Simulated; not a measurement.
# K: pressure series

Base system: K in the bcc (W type) structure (space group Im-3m, No. 229; a = 5.2800 Å).

Cell and atoms are relaxed at each pressure.

The values are results of PBE, PAW, 420 eV (without spin-orbit coupling), not measurements.

Notes on the quantities. enthalpy: H = E + PV relative to the base's energy.

```
variant           lattice parameter a       enthalpy
----------------  -------------------  -------------
base                          5.280 Å              –
pressure 0.3 GPa              5.155 Å  +0.13 eV/atom
pressure 0.7 GPa              5.030 Å  +0.30 eV/atom
pressure 1.5 GPa              4.849 Å  +0.60 eV/atom
pressure 3 GPa                4.629 Å  +1.09 eV/atom
pressure 5 GPa                4.436 Å  +1.67 eV/atom
pressure 7.5 GPa              4.269 Å  +2.31 eV/atom
pressure 10 GPa               4.142 Å  +2.89 eV/atom
```

Load acts through the strain it causes; cell and atoms are relaxed under it. Whether these cells are dynamically stable was not tested. Competing high-pressure phases were not computed.
